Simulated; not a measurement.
Consider BaSnO3 in the cubic perovskite structure (space group Pm-3m, No. 221; a = 4.122 Å). Axes: x, y, z lie along the cube axes.

It is then changed as follows: a pure shear with ε_xz = ε_zx = -0.0330, atoms relaxed at fixed cell.

Levels (PAW, earlier PAW set): PBEsol (420 eV, scalar-relativistic without spin-orbit coupling); r2SCAN (500 eV, without spin-orbit coupling); HSE06 (420 eV, no spin-orbit coupling); PBEsol+SOC (420 eV, with spin-orbit coupling).

One geometry, relaxed with PBEsol, under each level:

| level | band gap | lowest conduction level above the VBM at special points | pressure |
|---|---|---|---|
| PBEsol | 0.72 eV | Γ 0.72 eV; T 4.59 eV; A₀ 4.62 eV; E₀ 4.62 eV | 0.34 GPa |
| r2SCAN | … | … | … |
| HSE06 | 2.44 eV | Γ 2.44 eV; T 6.33 eV; A₀ 6.36 eV | – |
| PBEsol+SOC | 0.72 eV | Γ 0.72 eV; T 4.56 eV; A₀ 4.59 eV; E₀ 4.59 eV | 0.32 GPa |

Task: Give the withheld r2SCAN results.

Result: 
- r2SCAN, band gap: 1.52 eV
- r2SCAN, lowest conduction level above the VBM at special points: Γ 1.52 eV; T 5.39 eV; A₀ 5.42 eV; E₀ 5.42 eV
- r2SCAN, pressure: 1.39 GPa

Single points use the geometry relaxed with PBEsol. Their cutoffs differ, which shifts pressures a little. HSE06 gaps are upper bounds (no full band path). The spin-orbit shifts are approximate. The cells carry an imposed strain or load. Whether these cells are dynamically stable was not tested. k-point labels follow each cell's own Brillouin zone.
